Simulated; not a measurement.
Step 3 of a relaxation of a melt-quenched model of amorphous C96. It is a model cell: composition and starting density were chosen by hand, and all elements were melted together.

```
CELL_PARAMETERS angstrom
      9.23423    -0.01698    -0.05911
     -0.01698     9.17813    -0.13610
     -0.05911    -0.13610     9.14438
ATOMIC_POSITIONS crystal
  C  0.24233 0.81778 0.98003
  C  0.45761 0.21089 0.44385
  C  0.80330 0.69398 0.85339
  C  0.63024 0.99654 0.16245
  C  0.85821 0.51107 0.06211
  C  0.80253 0.81128 0.53896
  C  0.73786 0.31492 0.35041
  C  0.86556 0.40159 0.30878
  C  0.16368 0.92358 0.77316
  C  0.98231 0.44332 0.43767
  C  0.02944 0.81623 0.76689
  C  0.98377 0.56457 0.67969
  C  0.01728 0.89491 0.45534
  C  0.72989 0.07165 0.95218
  C  0.11496 0.68162 0.32379
  C  0.00653 0.18552 0.21835
  C  0.51971 0.07812 0.09076
  C  0.47399 0.32278 0.34246
  C  0.29897 0.06549 0.60542
  C  0.07988 0.98899 0.35780
  C  0.55068 0.80221 0.82960
  C  0.17819 0.50081 0.95896
  C  0.47157 0.52350 0.70805
  C  0.03699 0.93714 0.87921
  C  0.85539 0.08333 0.43870
  C  0.94968 0.69290 0.77475
  C  0.29186 0.87768 0.84878
  C  0.37008 0.50828 0.18044
  C  0.54505 0.74134 0.54882
  C  0.08855 0.85905 0.01059
  C  0.13023 0.15504 0.13330
  C  0.56634 0.96362 0.41062
  C  0.50855 0.57807 0.16369
  C  0.37020 0.11203 0.08858
  C  0.99364 0.70972 0.22333
  C  0.35494 0.40297 0.28777
  C  0.09116 0.37466 0.99458
  C  0.65054 0.90669 0.28634
  C  0.82379 0.84310 0.10476
  C  0.82419 0.21699 0.58804
  C  0.13832 0.52140 0.67769
  C  0.44092 0.63383 0.60267
  C  0.37233 0.43630 0.79741
  C  0.95584 0.05790 0.81059
  C  0.40392 0.94316 0.62587
  C  0.48120 0.70657 0.07362
  C  0.79469 0.54393 0.92181
  C  0.12603 0.52507 0.39299
  C  0.61111 0.37418 0.29873
  C  0.31848 0.65552 0.52266
  C  0.95825 0.39371 0.06874
  C  0.63083 0.50571 0.22204
  C  0.33802 0.77527 0.42409
  C  0.20361 0.95133 0.27730
  C  0.75823 0.80728 0.25088
  C  0.73980 0.75671 0.99047
  C  0.22474 0.49530 0.80419
  C  0.03661 0.74637 0.45443
  C  0.73264 0.18540 0.43887
  C  0.81106 0.09731 0.82942
  C  0.66462 0.30645 0.79907
  C  0.75721 0.20187 0.73220
  C  0.32264 0.23144 0.99321
  C  0.66919 0.70779 0.75316
  C  0.32883 0.70967 0.04804
  C  0.58196 0.77036 0.97957
  C  0.46298 0.86729 0.48641
  C  0.88321 0.68467 0.47265
  C  0.26960 0.56787 0.07220
  C  0.69988 0.46124 0.82577
  C  0.98528 0.80681 0.11064
  C  0.19078 0.57590 0.54022
  C  0.97761 0.23749 0.60997
  C  0.90706 0.54120 0.54932
  C  0.87398 0.93730 0.49707
  C  0.84701 0.68146 0.29887
  C  0.98135 0.10193 0.34070
  C  0.67737 0.76409 0.60490
  C  0.24065 0.79582 0.31642
  C  0.58288 0.11249 0.44668
  C  0.61382 0.55375 0.75082
  C  0.20503 0.29052 0.46892
  C  0.22822 0.39747 0.36394
  C  0.55403 0.25376 0.88815
  C  0.03747 0.12680 0.70369
  C  0.59436 0.13564 0.96952
  C  0.06045 0.31788 0.51913
  C  0.31853 0.18528 0.50513
  C  0.24396 0.05768 0.17042
  C  0.93593 0.31447 0.19301
  C  0.41240 0.31753 0.89710
  C  0.75255 0.98377 0.07114
  C  0.42425 0.87498 0.76783
  C  0.17041 0.05063 0.68217
  C  0.17365 0.25251 0.02399
  C  0.79253 0.53345 0.21983
```

All values below come from PBE, scalar-relativistic without spin-orbit coupling (plane waves to 420 eV, PAW). Sampling: one k-point at (1/4, 1/4, 1/4); Fermi-Dirac width 0.05 eV; no spin polarisation. One k-point is coarse where levels lie close to the Fermi energy, as here: forces can move by some tenths of an eV/Å on a denser mesh.

### Question
List the forces that the calculation returns.

### Answer

```json
[
 {"atom": "C1", "Fx": "-0.16", "Fy": "0.25", "Fz": "-0.42"},
 {"atom": "C2", "Fx": "-0.60", "Fy": "-0.20", "Fz": "0.29"},
 {"atom": "C3", "Fx": "-0.21", "Fy": "0.09", "Fz": "0.34"},
 {"atom": "C4", "Fx": "-0.31", "Fy": "-0.21", "Fz": "-0.08"},
 {"atom": "C5", "Fx": "0.53", "Fy": "-0.66", "Fz": "0.39"},
 {"atom": "C6", "Fx": "1.37", "Fy": "1.07", "Fz": "-0.60"},
 {"atom": "C7", "Fx": "-0.23", "Fy": "0.16", "Fz": "-0.28"},
 {"atom": "C8", "Fx": "-0.05", "Fy": "0.17", "Fz": "0.05"},
 {"atom": "C9", "Fx": "-1.30", "Fy": "-0.36", "Fz": "0.12"},
 {"atom": "C10", "Fx": "-0.19", "Fy": "-0.02", "Fz": "0.45"},
 {"atom": "C11", "Fx": "0.67", "Fy": "0.11", "Fz": "1.04"},
 {"atom": "C12", "Fx": "-0.22", "Fy": "0.31", "Fz": "-0.15"},
 {"atom": "C13", "Fx": "-0.53", "Fy": "-1.14", "Fz": "0.27"},
 {"atom": "C14", "Fx": "0.53", "Fy": "-0.33", "Fz": "0.02"},
 {"atom": "C15", "Fx": "-0.29", "Fy": "-0.06", "Fz": "-0.07"},
 {"atom": "C16", "Fx": "0.02", "Fy": "0.06", "Fz": "0.08"},
 {"atom": "C17", "Fx": "-0.35", "Fy": "0.08", "Fz": "0.00"},
 {"atom": "C18", "Fx": "-0.30", "Fy": "0.34", "Fz": "-0.03"},
 {"atom": "C19", "Fx": "0.03", "Fy": "-0.33", "Fz": "-0.08"},
 {"atom": "C20", "Fx": "0.42", "Fy": "0.02", "Fz": "-0.17"},
 {"atom": "C21", "Fx": "0.14", "Fy": "-0.22", "Fz": "0.80"},
 {"atom": "C22", "Fx": "-0.14", "Fy": "0.09", "Fz": "-0.31"},
 {"atom": "C23", "Fx": "-0.29", "Fy": "0.32", "Fz": "-0.23"},
 {"atom": "C24", "Fx": "0.39", "Fy": "0.02", "Fz": "-1.06"},
 {"atom": "C25", "Fx": "0.43", "Fy": "-1.11", "Fz": "-0.54"},
 {"atom": "C26", "Fx": "-0.03", "Fy": "0.74", "Fz": "-0.36"},
 {"atom": "C27", "Fx": "0.17", "Fy": "-0.28", "Fz": "0.65"},
 {"atom": "C28", "Fx": "0.14", "Fy": "-0.18", "Fz": "-0.40"},
 {"atom": "C29", "Fx": "-0.41", "Fy": "-0.10", "Fz": "0.11"},
 {"atom": "C30", "Fx": "0.16", "Fy": "-0.41", "Fz": "-0.25"},
 {"atom": "C31", "Fx": "-0.08", "Fy": "-0.02", "Fz": "0.14"},
 {"atom": "C32", "Fx": "-0.02", "Fy": "-0.15", "Fz": "0.01"},
 {"atom": "C33", "Fx": "0.49", "Fy": "-0.14", "Fz": "-0.01"},
 {"atom": "C34", "Fx": "0.15", "Fy": "-0.11", "Fz": "0.08"},
 {"atom": "C35", "Fx": "0.00", "Fy": "-0.13", "Fz": "0.09"},
 {"atom": "C36", "Fx": "0.13", "Fy": "0.14", "Fz": "-0.04"},
 {"atom": "C37", "Fx": "-0.05", "Fy": "-0.16", "Fz": "0.38"},
 {"atom": "C38", "Fx": "0.06", "Fy": "-0.14", "Fz": "0.19"},
 {"atom": "C39", "Fx": "-0.21", "Fy": "0.14", "Fz": "-0.18"},
 {"atom": "C40", "Fx": "-0.27", "Fy": "0.51", "Fz": "1.18"},
 {"atom": "C41", "Fx": "0.18", "Fy": "0.32", "Fz": "0.60"},
 {"atom": "C42", "Fx": "0.18", "Fy": "0.11", "Fz": "0.55"},
 {"atom": "C43", "Fx": "-0.14", "Fy": "0.22", "Fz": "-0.15"},
 {"atom": "C44", "Fx": "-0.12", "Fy": "0.07", "Fz": "0.29"},
 {"atom": "C45", "Fx": "-0.28", "Fy": "0.55", "Fz": "-0.01"},
 {"atom": "C46", "Fx": "-0.02", "Fy": "-0.21", "Fz": "0.02"},
 {"atom": "C47", "Fx": "-0.36", "Fy": "-0.12", "Fz": "-0.16"},
 {"atom": "C48", "Fx": "0.28", "Fy": "-0.23", "Fz": "-0.13"},
 {"atom": "C49", "Fx": "0.16", "Fy": "-0.11", "Fz": "0.23"},
 {"atom": "C50", "Fx": "-0.12", "Fy": "-0.10", "Fz": "-0.05"},
 {"atom": "C51", "Fx": "-0.37", "Fy": "0.59", "Fz": "0.11"},
 {"atom": "C52", "Fx": "-0.04", "Fy": "0.36", "Fz": "-0.17"},
 {"atom": "C53", "Fx": "0.01", "Fy": "-0.14", "Fz": "-0.12"},
 {"atom": "C54", "Fx": "0.00", "Fy": "-0.08", "Fz": "-0.18"},
 {"atom": "C55", "Fx": "0.60", "Fy": "0.00", "Fz": "-0.10"},
 {"atom": "C56", "Fx": "0.24", "Fy": "0.61", "Fz": "-0.29"},
 {"atom": "C57", "Fx": "0.28", "Fy": "0.02", "Fz": "0.10"},
 {"atom": "C58", "Fx": "-0.78", "Fy": "0.77", "Fz": "-0.33"},
 {"atom": "C59", "Fx": "-0.03", "Fy": "0.39", "Fz": "0.03"},
 {"atom": "C60", "Fx": "0.19", "Fy": "0.04", "Fz": "-0.25"},
 {"atom": "C61", "Fx": "0.35", "Fy": "0.01", "Fz": "0.06"},
 {"atom": "C62", "Fx": "0.09", "Fy": "-0.07", "Fz": "-0.41"},
 {"atom": "C63", "Fx": "0.19", "Fy": "0.03", "Fz": "-0.09"},
 {"atom": "C64", "Fx": "0.33", "Fy": "-0.34", "Fz": "0.08"},
 {"atom": "C65", "Fx": "0.20", "Fy": "-0.20", "Fz": "-0.18"},
 {"atom": "C66", "Fx": "0.09", "Fy": "-0.03", "Fz": "-0.85"},
 {"atom": "C67", "Fx": "-0.15", "Fy": "-0.20", "Fz": "-0.08"},
 {"atom": "C68", "Fx": "0.34", "Fy": "-0.37", "Fz": "0.00"},
 {"atom": "C69", "Fx": "0.06", "Fy": "-0.01", "Fz": "0.24"},
 {"atom": "C70", "Fx": "0.27", "Fy": "-0.29", "Fz": "-0.29"},
 {"atom": "C71", "Fx": "-0.42", "Fy": "-0.11", "Fz": "0.10"},
 {"atom": "C72", "Fx": "-0.23", "Fy": "-0.47", "Fz": "-0.03"},
 {"atom": "C73", "Fx": "0.17", "Fy": "-0.67", "Fz": "0.14"},
 {"atom": "C74", "Fx": "0.82", "Fy": "0.63", "Fz": "-0.42"},
 {"atom": "C75", "Fx": "-0.09", "Fy": "0.15", "Fz": "0.01"},
 {"atom": "C76", "Fx": "-0.35", "Fy": "-0.09", "Fz": "-0.32"},
 {"atom": "C77", "Fx": "-0.38", "Fy": "-0.15", "Fz": "0.32"},
 {"atom": "C78", "Fx": "-0.81", "Fy": "-0.52", "Fz": "0.48"},
 {"atom": "C79", "Fx": "0.27", "Fy": "0.46", "Fz": "-0.20"},
 {"atom": "C80", "Fx": "0.07", "Fy": "0.01", "Fz": "0.13"},
 {"atom": "C81", "Fx": "0.08", "Fy": "0.01", "Fz": "-0.02"},
 {"atom": "C82", "Fx": "0.35", "Fy": "-0.16", "Fz": "-0.03"},
 {"atom": "C83", "Fx": "-0.49", "Fy": "-0.05", "Fz": "0.37"},
 {"atom": "C84", "Fx": "-0.43", "Fy": "0.27", "Fz": "0.13"},
 {"atom": "C85", "Fx": "0.43", "Fy": "0.33", "Fz": "-0.16"},
 {"atom": "C86", "Fx": "-0.38", "Fy": "0.13", "Fz": "-0.11"},
 {"atom": "C87", "Fx": "-0.37", "Fy": "0.00", "Fz": "-0.65"},
 {"atom": "C88", "Fx": "-0.13", "Fy": "0.05", "Fz": "0.05"},
 {"atom": "C89", "Fx": "0.22", "Fy": "0.36", "Fz": "0.03"},
 {"atom": "C90", "Fx": "0.23", "Fy": "-0.07", "Fz": "-0.09"},
 {"atom": "C91", "Fx": "0.11", "Fy": "0.00", "Fz": "-0.20"},
 {"atom": "C92", "Fx": "0.29", "Fy": "-0.24", "Fz": "0.01"},
 {"atom": "C93", "Fx": "-0.33", "Fy": "-0.07", "Fz": "0.01"},
 {"atom": "C94", "Fx": "0.17", "Fy": "0.12", "Fz": "0.23"},
 {"atom": "C95", "Fx": "-0.16", "Fy": "0.13", "Fz": "-0.02"},
 {"atom": "C96", "Fx": "0.14", "Fy": "0.12", "Fz": "0.39"}
]
```
(forces in eV/Å)
